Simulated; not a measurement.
BAs under load (space group R3m), r2SCAN with spin-orbit coupling, rigid bands. Condition of this run: biaxial stress in (111) of -3.2 GPa (compression positive) (the target of the relaxation). Band gap 1.27 eV, N_c = 3.55e19 cm⁻³ and N_v = 5.07e18 cm⁻³ at 300 K, conductivity masses of 0.300 mₑ (electrons) and 0.302 mₑ (holes). Take k_BT = 0.02585 eV.

A film of it is 8 nm thick. Estimate the confinement energies in an infinite well.

ħ²π²/(2m t²) = 0.376 eV·nm²/(m/mₑ × t²) gives 19.6 meV for electrons and 19.5 meV for holes, so the gap would widen to about 1.31 eV. Finite barriers and nonparabolic bands lower this, and the mass that counts is the one along the film's normal, not this average, and under this load the hole mass depends strongly on direction. Only among valleys or bands of equal edge energy does the heaviest mass along the normal set the lowest level.

What built-in voltage has an abrupt junction with N_A = 1e17 and N_D = 1e17 cm⁻³, all dopants ionised?

V_bi = E_g/e − (k_BT/e) ln(N_c N_v/(N_A N_D)) = 1.27 − 0.02585 × 9.80 = 1.02 V, for the computed gap.

Find the intrinsic carrier density and the intrinsic Fermi level.

n_i = √(N_c N_v) exp(−E_g/2k_BT) = 1.34e19 × exp(−24.56) = 2.9e8 cm⁻³. The level lies (k_BT/2) ln(N_v/N_c) = -25 meV from mid-gap (positive towards the conduction band). Each 0.1 eV added to the gap lowers n_i by a factor of 6.9.

Rigid bands with the computed gap; masses take one relaxation time for all states. Geometry: cell and atoms relaxed with PBEsol.
